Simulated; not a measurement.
The cell is built on a prototype and need not be the phase stable at ambient conditions.

By PBEsol, the system below comes out a metal.

Without scattering a metal conducts by its projected Fermi surface.

Consider the following.

```
Cr2C
1.0
    4.36790     0.00000     0.00000
    0.00000     5.63110     0.00000
    2.18395     0.00000     2.18395
Cr C
4 2
Cartesian
  0.00000   0.00000   0.00000
  4.36790   0.00000   2.18395
  3.27592   2.00621   1.09197
  1.09197   3.62490   1.09197
  3.27592   4.03727   1.09197
  1.09197   1.59383   1.09197
```

Space group of this cell: P4/nmm. The cell was relaxed by PBE-D3(BJ); by PBEsol its mean pressure is -2.7 GPa.

Signs of the converged moments (0: under 0.4 μB), in the order of the atoms: 0 0 0 0 0 0.

The current flows along the normal of the first two printed cell vectors. No spin-orbit coupling; the value is a mean over 0.1 eV about the Fermi level. The run is spin-polarised; it started from ferromagnetic moments on Cr, which vanished, so the state is non-magnetic. It was not compared with antiferromagnetic orders.

Q: State the ballistic conductance per area according to PBEsol.

A: 0.93 × 10¹⁵ S/m² for both spins.
